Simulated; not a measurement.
V_Si+B_C in 4H silicon carbide (start: the Si(k) site; C(h) 1.89 Å away; 96-site cell, 2×2×2 shifted sampling). Calculation: PBE, PAW (plane waves to 420 eV). Total energies of the localised charge states, counted from that of charge 0, and their image corrections (point charge with alignment); the host's valence-band maximum lies at 9.362 eV on the cells' energy zero and its gap is 2.23 eV.

| charge | moment (μB) | E − E(first) (eV) | correction (eV) |
|---|---|---|---|
| 0 | 1.0 | 0.000 | 0.000 |
| −1 | 2.0 | 9.553 | 0.396 |
| −2 | 1.0 | 19.712 | 1.125 |

Task: Derive the transition levels above the valence-band maximum and say which of them are thermodynamic.

Result: A level is the Fermi energy at which two charges have equal formation energy: ε(q/q′) = [E(q′) + corr(q′) − E(q) − corr(q)] / (q − q′) − E_VBM.
ε(0/−1) = [(9.553 + 0.396) − (0.000 + 0.000)] / 1 − 9.362 = 0.59 eV
ε(−1/−2) = [(19.712 + 1.125) − (9.553 + 0.396)] / 1 − 9.362 = 1.52 eV
Thermodynamic levels at least 0.1 eV inside the gap: (0/−1) at 0.59 eV; (−1/−2) at 1.52 eV. Corrections reach 1.12 eV, so the outer levels may be off by several tenths of an eV. Charges with a result: 0, −1, −2. Others weren't obtained, and one of them could lie lower, also by skipping a charge. The geometries come from one start. Flagged in the runs: a host whose relaxation on this sampling wasn't shown to rest.
